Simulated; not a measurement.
```yaml
crystal:
  lattice:
    - [0.00000, 2.88912, 3.05118]
    - [2.88912, 0.00000, 3.05118]
    - [2.88912, 2.88912, 0.00000]
  atoms:
    - { symbol: Hg, position: [0.00000, 0.00000, 0.00000] }
    - { symbol: S, position: [0.25000, 0.25000, 0.25000] }
```

Calculation: PBEsol, rigid bands (plane waves, PAW, scalar-relativistic). Condition of this run: uniaxial stress zz = -1 GPa (compression positive) (the target of the relaxation). Cell: cell and atoms relaxed with PBEsol, then loaded as said.

Question: Is this a good metal at this level?

Answer: No. No gap is resolved, and few carriers conduct, as in a semimetal or a zero-gap semiconductor. N(E_F) = 0.0142 states/eV a cell at 300 K and the Drude plasma energy along the best axis is 0.26 eV, against 9 to 13 eV for Cu, Ag and Al at such levels.

Spin-orbit coupling is left out; it can open or close a small gap.
